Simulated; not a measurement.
A structure of PtTe2 on PtTe2 on PtTe2 (PtTe2 octahedral (1T); facing Te atop Te, which symmetry holds and which is mostly a maximum against sliding) off equilibrium:

```yaml
crystal:
  lattice:
    - [3.97348, 0.00000, 0.00000]
    - [-1.98674, 3.44113, 0.00000]
    - [0.00000, 0.00000, 32.54000]
  atoms:
    - { symbol: Te, position: [0.66667, 0.33333, 0.27658] }
    - { symbol: Pt, position: [0.00000, 0.00000, 0.31930] }
    - { symbol: Te, position: [0.33333, 0.66667, 0.36202] }
    - { symbol: Te, position: [0.33333, 0.66667, 0.45728] }
    - { symbol: Pt, position: [0.00000, 0.00000, 0.50000] }
    - { symbol: Te, position: [0.66667, 0.33333, 0.54272] }
    - { symbol: Te, position: [0.66667, 0.33333, 0.63798] }
    - { symbol: Pt, position: [0.00000, 0.00000, 0.68070] }
    - { symbol: Te, position: [0.33333, 0.66667, 0.72342] }
```

Computed with PBE+D3(BJ) (plane waves to 420 eV, PAW). No spin–orbit coupling. Its k-point mesh 12×12×1, Fermi–Dirac width 0.05 eV. A dipole correction is on.

Question: What forces act on the atoms (eV/Å, in the order given)?

Answer: 
| atom | Fx | Fy | Fz |
|---|---|---|---|
| Te1 | 0.000 | 0.000 | -0.312 |
| Pt2 | 0.000 | 0.000 | 0.130 |
| Te3 | 0.000 | 0.000 | -0.386 |
| Te4 | 0.000 | 0.000 | 0.256 |
| Pt5 | 0.000 | 0.000 | 0.000 |
| Te6 | 0.000 | 0.000 | -0.256 |
| Te7 | 0.000 | 0.000 | 0.386 |
| Pt8 | 0.000 | 0.000 | -0.130 |
| Te9 | 0.000 | 0.000 | 0.312 |
